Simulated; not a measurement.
The parent structure is SiC in the wurtzite structure (space group P6_3mc, No. 186; a = 3.076 Å, c = 5.048 Å). Axes: x lies along a and z along c of the hexagonal cell.

Modification: tensile biaxial strain of 0.85 % in the plane normal to [001], as in epitaxy on a mismatched substrate; the out-of-plane cell vector and the atoms relax.

Levels (PAW, earlier PAW set): PBEsol (420 eV, no spin-orbit coupling); HSE06 (420 eV, no spin-orbit coupling).

The geometry is relaxed with PBEsol.

```
Item              Result
---------------  -------
PBEsol band gap  2.23 eV
```

### Question
What does HSE06 give at this geometry for the band gap?

### Answer
The band gap goes up by 1.03 eV (2.23 eV → 3.26 eV).

Single points use the geometry relaxed with PBEsol. The hybrid gap comes from the SCF mesh plus the semilocal run's edge points and a few special points and is an upper bound. No phonon test of stability was made.
